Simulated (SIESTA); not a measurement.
SIESTA run on ZrO2 (I4mm, 3 atoms in the cell): self-consistent single point.

Level of theory: GGA PBE, numerical atomic orbitals TZP, PseudoDojo PBE standard norm-conserving potentials (rewritten from UPF to PSML) (SIESTA).

```xyz
3
Lattice="0.0000 2.5577 2.5577 2.5577 0.0000 2.5577 2.5577 2.5577 0.0000" Properties=species:S:1:pos:R:3 pbc="T T T"
Zr     0.0000     0.0000     0.0500
O      1.2789     1.2789     1.2789
O      3.8366     3.8366     3.8366
```

Reference input (self-consistent single point, DFT, GGA PBE, numerical atomic orbitals TZP, PseudoDojo PBE standard norm-conserving potentials (rewritten from UPF to PSML)): XC.functional = GGA; XC.authors = PBE; potentials = PseudoDojo PBE standard; PAO.BasisSize = TZP; PAO.EnergyShift = 0.005 Ry; MeshCutoff = 300 Ry; kgrid.MonkhorstPack = 4 4 4; OccupationFunction = FD; ElectronicTemperature = 0.01 eV; MaxSCFIterations = 150; SCF.Mixer.Method = Pulay; SCF.Mixer.Weight = 0.25. This run's input differs from it in these lines:

```diff
@@ -29,5 +29,5 @@
 %block kgrid.MonkhorstPack
-    4   0   0  0.0
-    0   4   0  0.0
-    0   0   4  0.0
+   22   0   0  0.0
+    0  22   0  0.0
+    0   0  22  0.0
 %endblock kgrid.MonkhorstPack
```

Output, abridged:

```
        iscf     Eharris(eV)        E_KS(eV)     FreeEng(eV)     dDmax    Ef(eV) dHmax(eV)
   scf:    1    -2256.512349    -2275.585771    -2275.585771  1.672548 -6.804216 10.139022
   scf:    2    -2285.547325    -2281.768896    -2281.768896  0.495206 -4.405377  2.589066
   scf:    3    -2282.341670    -2282.283930    -2282.283930  0.243557 -5.267465  0.462636
   scf:    4    -2282.262830    -2282.287908    -2282.287908  0.028353 -5.305209  0.407760
   scf:    5    -2282.250339    -2282.287049    -2282.287049  0.081835 -5.616318  0.402589
   [... 2 lines left out ...]
   scf:    8    -2282.300559    -2282.300558    -2282.300558  0.000099 -5.450265  0.002148
   scf:    9    -2282.300559    -2282.300559    -2282.300559  0.000184 -5.449327  0.000339
   scf:   10    -2282.300559    -2282.300559    -2282.300559  0.000033 -5.449478  0.000004
   scf:   11    -2282.300559    -2282.300559    -2282.300559  0.000002 -5.449474  0.000006
SCF Convergence by DM+H criterion
max |DM_out - DM_in|         :     0.0000015694
max |H_out - H_in|      (eV) :     0.0000062486
SCF cycle converged after 11 iterations

Using DM_out to compute the final energy and forces

siesta: E_KS(eV) =            -2282.3006

siesta: E_KS - E_eggbox =     -2282.3006

siesta: Atomic forces (eV/Ang):
     1   -0.000101   -0.000101   -0.258947
     2    0.000467    0.000467    0.124903
     3   -0.000364   -0.000364    0.124076
   Tot    0.000002    0.000002   -0.009968
   Max    0.258947
   Res    0.104376    sqrt( Sum f_i^2 / 3N )
   Max    0.258947    constrained

Stress tensor Voigt[x,y,z,yz,xz,xy] (kbar):      -25.07      -25.07      -24.44       -0.11       -0.11       -0.11
(Free)E + p*V (eV/cell)    -2281.7813
Target enthalpy (eV/cell)    -2282.3006

   [... lines left out ...]
siesta: FreeEng =     -2282.300559
   [... lines left out ...]
siesta:    -0.015645   -0.000067   -0.000067
siesta:    -0.000067   -0.015645   -0.000067
siesta:    -0.000067   -0.000067   -0.015256

siesta: Cell volume =         33.465055 Ang**3

siesta: Pressure (static):
siesta:                Solid            Molecule  Units
siesta:           0.00016898          0.00009973  Ry/Bohr**3
siesta:           0.01551533          0.00915671  eV/Ang**3
siesta:          24.85829730         14.67066674  kBar
```

The run converged in 11 iterations. Against the reference run the free energy goes down by 2.3 meV/atom, the pressure hardly changes (2.52 to 2.49 GPa), the largest force moves little (0.255 to 0.259 eV/Å) and the gap on the mesh hardly changes (3.079 to 3.082 eV).

The starting cell has typed, rounded lattice constants, without a prior relaxation at this level. Its lattice was rescaled by up to half a per cent. One atom was moved a little off its site on purpose. Values carry the incompleteness of an atom-centred basis.

Cost on one core of a shared machine: roughly 5 min.
